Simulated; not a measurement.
## SnS2, response to strain

Start from SnS$_{2}$ in the CdI2 type structure (space group P-3m1, No. 164; layered, stacked along the Cartesian z axis).

```
SnS2
1.0
    3.66087     0.00000     0.00000
   -1.83044     3.17041     0.00000
    0.00000     0.00000     5.96417
Sn S
1 2
Direct
  0.00000   0.00000   0.00000
  0.33333   0.66667   0.24555
  0.66667   0.33333   0.75445
```

Cartesian axes are those of the cell as printed.

Strains are applied to the cell and any free atomic positions relax; under biaxial strain the out-of-plane vector relaxes too.

All numbers come from r2SCAN+rVV10/PAW, no spin-orbit coupling.

Notes on the quantities. pressure: mean of the normal stresses, compression positive.

| change | gap character | pressure | band gap | shortest interatomic distance | smallest direct gap |
|---|---|---|---|---|---|
| base | indirect, Γ → L–M (33 % along) | 0.00 GPa | 1.76 eV | 257.1 pm | 2.23 eV |
| biaxial strain −2.00 %, plane normal [001], relaxed out of plane | indirect, k = (0, 0.100, 0.167) in the run's primitive reciprocal basis → L–M (33 % along) | 2.36 GPa | 1.80 eV | 255.2 pm | 2.24 eV |
| biaxial strain −1.95 %, plane normal [001], relaxed out of plane | indirect, k = (0, 0.100, 0.167) in the run's primitive reciprocal basis → L–M (33 % along) | 2.29 GPa | 1.80 eV | 255.2 pm | 2.24 eV |
| biaxial strain +1.08 %, plane normal [001], relaxed out of plane | indirect, Γ → L–M (33 % along) | -1.12 GPa | 1.63 eV | 258.2 pm | 2.07 eV |
| isotropic strain −2.15 % | indirect, K–Γ (73 % along) → L–M (33 % along) | 3.51 GPa | 1.78 eV | 254.6 pm | 2.29 eV |
| isotropic strain −1.71 % | indirect, K–Γ (73 % along) → L–M (33 % along) | 2.70 GPa | 1.77 eV | 255.1 pm | 2.28 eV |
| uniaxial strain ε_xx = −5.64 % | indirect, Γ–M₂ (33 % along) → k = (-1/2, 0, 1/3) in the run's primitive reciprocal basis | 4.12 GPa | 1.41 eV | 252.4 pm | 2.25 eV |
| uniaxial strain ε_xx = +4.16 % | indirect, Γ → k = (0, -1/2, 0.167) in the run's primitive reciprocal basis | -2.21 GPa | 1.42 eV | 255.7 pm | 1.89 eV |
| uniaxial strain ε_yy = −3.01 % | indirect, k = (0.200, 0, 0.167) in the run's primitive reciprocal basis → k = (0, -1/2, 1/3) in the run's primitive reciprocal basis | 2.02 GPa | 1.64 eV | 253.4 pm | 2.23 eV |
| tensor shear ε_xy = +0.94 % | indirect, k = (0.100, 0.100, 0) in the run's primitive reciprocal basis → k = (-1/2, -1/2, 1/3) in the run's primitive reciprocal basis | 0.01 GPa | 1.67 eV | 255.8 pm | 2.21 eV |

Stability against distortions was not tested. k-point labels follow each cell's own Brillouin zone.
